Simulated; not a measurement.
HgBr (I4/mmm, No. 139) was calculated with HSE06 (PAW).

Settings: plane-wave cutoff 460 eV, 8×8×8 k mesh, Fermi–Dirac smearing 0.01 eV, scalar-relativistic PAW data made under PBE.

Cell (relaxed with PBEsol):

HgBr is taken in the tetragonal space group I4/mmm (No. 139), Pearson symbol tI8. Conventional cell: a = b = 4.6129 Å, c = 11.1695 Å, α = β = γ = 90.00°. Hg on 4e is surrounded by 1 Br at 2.564 Å and 4 Br at 3.291 Å (square pyramidal). Br on 4e sees 1 Hg at 2.564 Å and 4 Hg at 3.291 Å (square pyramidal). (Neighbours: up to the widest gap in distance over summed covalent radii, below 1.35, at either atom; cation-cation and far metal-metal contacts left out.)
(The calculation used a cell of 4 atoms; values per cell refer to that cell.)

**Question.** Estimate the band gap, smallest direct gap on the k points sampled and direct gap at Γ that the calculation returns.

**Answer.** 
* **band gap**: 2.78 eV
* **smallest direct gap on the k points sampled**: 3.52 eV
* **direct gap at Γ**: 5.59 eV

Note: cell and atoms aren't relaxed at this level (largest force component 0.05 eV/Å, pressure 1.9 GPa).

Spin–orbit coupling is not included; with these elements it can move the gap by several tenths of an eV or more.

The computed numbers hold no vibrational or temperature effects.

Computing time: around 18 core-minutes (rough).
